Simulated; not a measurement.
Start of a relaxation of (In,Cd)(Sb,Te) alloy cell Cd3InSbTe3 (zinc blende start), prepared with a machine-learned potential:

```
CELL_PARAMETERS angstrom
      0.00204     6.63268     6.63338
      6.63419     0.00059     6.63483
      6.63488     6.63481    -0.00009
ATOMIC_POSITIONS crystal
  Cd 0.99545 0.00472 0.99902
  Cd 0.98649 0.00713 0.50420
  In 0.99669 0.49786 0.00175
  In 0.98453 0.49747 0.51049
  Cd 0.50644 0.00520 0.98812
  Cd 0.50792 0.99847 0.50296
  Cd 0.50742 0.49791 0.99205
  Cd 0.50989 0.48854 0.50590
  Te 0.12634 0.12162 0.12556
  Te 0.12634 0.12124 0.62648
  Te 0.12973 0.62960 0.11797
  Te 0.12798 0.62874 0.62356
  Te 0.62501 0.12471 0.12502
  Sb 0.62443 0.12385 0.62588
  Te 0.62204 0.62685 0.12481
  Sb 0.62330 0.62610 0.62623
```

These are PBE (plane waves to 420 eV, PAW) values and carry that method's errors. Scalar-relativistic, without spin–orbit coupling. Its k-point mesh 4×4×4, Fermi–Dirac width 0.01 eV.

Held fixed: nothing of the cell; free forces relaxed under 0.03 eV/Å.

Task: What does it relax into, and how much energy is released?

Result: The energy falls by 0.169 eV, and the end has space group P1.

```
CELL_PARAMETERS angstrom
      0.02777     6.62893     6.65242
      6.66827     0.00531     6.67488
      6.66847     6.65158     0.00512
ATOMIC_POSITIONS crystal
  Cd 0.99271 0.00999 0.99648
  Cd 0.97832 0.01113 0.51010
  In 0.99722 0.49563 0.00224
  In 0.96899 0.50105 0.51811
  Cd 0.51774 0.00711 0.97863
  Cd 0.51469 0.99983 0.50053
  Cd 0.52107 0.49252 0.98363
  Cd 0.52017 0.47991 0.50777
  Te 0.13104 0.12074 0.12674
  Te 0.13056 0.12593 0.62115
  Te 0.12717 0.62173 0.12856
  Te 0.12817 0.62236 0.62294
  Te 0.62317 0.12297 0.12848
  Sb 0.62155 0.12528 0.62319
  Te 0.62364 0.62521 0.12714
  Sb 0.60381 0.63862 0.62430
```
